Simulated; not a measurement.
A self-consistent single point of YSI (P1, 3 atoms in the cell) with the unnamed code.

Level of theory: LDA (PW92), PAW files made with PBE (plane waves; the unnamed code).

```yaml
crystal:
  lattice:
    - [4.54373, 0.00000, 0.00000]
    - [-2.27187, 3.93499, 0.00000]
    - [0.00000, 0.00000, 5.14258]
  atoms:
    - { symbol: Y, position: [0.00478, 0.00802, 0.01094] }
    - { symbol: S, position: [0.33640, 0.66848, 0.99976] }
    - { symbol: I, position: [0.65882, 0.32350, 0.48929] }
```

Reference input (self-consistent single point, DFT, PBEsol, plane waves, PAW files made with PBE): kpoints.mp_grid.grid = 4 4 4; hamiltonian.xc = pbesol; hamiltonian.pseudopotentials = {kind: paw} (the program's default PAW files); scf.occupations.method = fermi_dirac; scf.occupations.width = 0.02 eV. This run's input differs from it in these lines:

Unnamed-code input:
```diff
@@ -12,3 +12,3 @@
 hamiltonian:
-  xc: pbesol
+  xc: lda
   pseudopotentials: { paw: { folder: ./paw }, kind: paw }
```

Output, abridged:

```
SCF iter   1: F=—  HF=-11977.850234 eV  |F-HF|=—  |Δ(HF+E_count)|=         —  Δρ=5.59e-2  dr2=9.89e0  ethr=3.10e-3  ⟨swp⟩=7.7  Hψ=4107  notcnv=0
all-band conjugate gradients solve this SCF's bands
preconditioner: auto → Kerker (q_TF=auto, 2.311 Å⁻¹)
SCF iter   2: F=—  HF=-11976.569344 eV  |F-HF|=—  |Δ(HF+E_count)|=    1.28e0  Δρ=3.34e-2  dr2=3.78e0  ethr=3.10e-3  ⟨swp⟩=3.9  Hψ=1815  notcnv=0
   [... lines left out ...]
SCF iter   6: F=—  HF=-11975.515730 eV  |F-HF|=—  |Δ(HF+E_count)|=   1.37e-4  Δρ=1.94e-4  dr2=6.91e-5  ethr=3.31e-6  ⟨swp⟩=2.0  Hψ=1004  notcnv=0
SCF iter   7: F=—  HF=-11975.515728 eV  |F-HF|=—  |Δ(HF+E_count)|=   2.47e-6  Δρ=4.80e-5  dr2=4.94e-6  ethr=2.03e-7  ⟨swp⟩=2.0  Hψ=979  notcnv=0
SCF iter   8: F=—  HF=-11975.515727 eV  |F-HF|=—  |Δ(HF+E_count)|=   6.04e-7  Δρ=1.32e-5  dr2=3.39e-7  ethr=1.45e-8  ⟨swp⟩=2.0  Hψ=1157  notcnv=0
SCF iter   9: F=-11975.515727 eV  HF=-11975.515727 eV  |F-HF|=2.63e-9  |Δ(HF+E_count)|=   6.29e-8  Δρ=2.63e-6  dr2=8.48e-9  ethr=2.94e-10  ⟨swp⟩=6.9  Hψ=3889  notcnv=0
SCF 1 converged in 9 iterations: F = -11975.515727 eV  dr2 = 8.48e-9
Free energy (F): -11975.515727 eV
Internal energy: -11975.515727 eV  (E = F + TS)
E sigma→0 (E₀):  -11975.515727 eV
Fermi energy:    7.684154 eV
--- Forces (eV/Å), atoms counted from 1 ---
  atom   1  Y      0.05051081    -0.11757593     0.20493852
  atom   2  S     -0.07479838     0.08639745    -0.15724187
  atom   3  I      0.02428747     0.03117529    -0.04768095
--- Stress (GPa, compression-positive) ---
       -4.906274      -0.033296       0.022190
       -0.033296      -3.689704       0.016443
        0.022190       0.016443      -3.218359
  P = ⅓ Tr σ = -3.9381 GPa (-39.381 kbar)
  The stress holds the Pulay correction. Without it, at fixed plane waves, as pw.x and ABINIT print it: P = -3.9576 GPa
```

The run converged in 9 iterations. Against the reference run the pressure goes from -2.52 to -3.94 GPa, the largest force hardly changes (0.239 to 0.242 eV/Å) and the gap on the mesh goes from 1.216 to 1.133 eV.

The starting cell comes from a database of computed structures (which also holds hypothetical and non-ambient phases and stackings), without a prior relaxation at this level. Its atoms were displaced at random from the sites of space group no. 187. Spin-orbit coupling is off. With a pressure of about -4 GPa the cell is away from its equilibrium volume at this level. The unnamed code's pressure includes its estimate of the finite-basis (Pulay) stress.
